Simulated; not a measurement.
Co on the Si site (beta Si3N4 host)

Method: PBE, PAW (plane waves to 420 eV). A supercell of 84 sites (1×1×3 repeats of a cell of 28 atoms) was used; the energies come from a 2×2×2 shifted sampling of its zone. Site at the start: the Si(1) site. Energies of charged states are corrected for periodic images (point charge plus alignment at distant sites). Dielectric constants: PBE linear response of the host. Host gap at this level: 4.25 eV. Finite-size and sampling errors can reach tenths of an eV here. PBE underestimates the host's gap, which shifts levels and can delocalise carriers. Spin–orbit coupling is left out, and no Hubbard U is applied to the open shells. Each state is the lowest found from its start.

Formation energies E_f are given with the Fermi level at the valence-band maximum. Chemical conditions: Si-rich (Δμ(Si) = 0.00 eV, Δμ(Co) = -1.40 eV, bounded by fluorite-type CoSi2; only phases computed here count, gases as isolated molecules at 0 K). Reference phases: Co: hcp Co, ferromagnetic, Si: silicon.

Charges with a result: +1, 0, −1, −2. Others weren't obtained, and one of them could lie lower, also by skipping a charge.

```
charge         moment (μB)  largest move off a lattice site (Å)  image correction with alignment (eV)  E_f, Si-rich (eV)  above the lowest spin state (eV)
------  ------------------  -----------------------------------  ------------------------------------  -----------------  --------------------------------
+1      not spin-polarised                                 0.08                                  0.24               7.05                              0.00
+1                     2.0                                 0.10                                  0.24               7.20                              0.15
0                      1.0                                 0.11                                  0.00               7.18                              0.00
0                      5.0                                 0.13                                  0.00               7.20                              0.02
−1                     4.0                                 0.14                                  0.16               7.86                              0.00
−1†     not spin-polarised                                 0.15                                  0.18                  –                              1.08
−2                     3.0                                 0.21                                  0.78              10.18                              0.00
−2                     3.0                                 0.21                                  0.78              10.18                              0.00
```

† A state of higher energy that isn't settled.

Starting moments that weren't kept: charge +1 began with 4 μB and ended with 2.0; charge −2 began with 1 μB and ended with 3.0.

Transition levels above the valence-band maximum: ε(+1/0) = 0.14 eV; ε(0/−1) = 0.67 eV; ε(−1/−2) = 2.32 eV. On the lower envelope of the bound states, inside the gap: (+1/0) at 0.14 eV; (0/−1) at 0.67 eV; (−1/−2) at 2.32 eV.

Flagged in the runs: a host whose relaxation on this sampling wasn't shown to rest.

All states together cost about 4 core-hours (a rough figure).
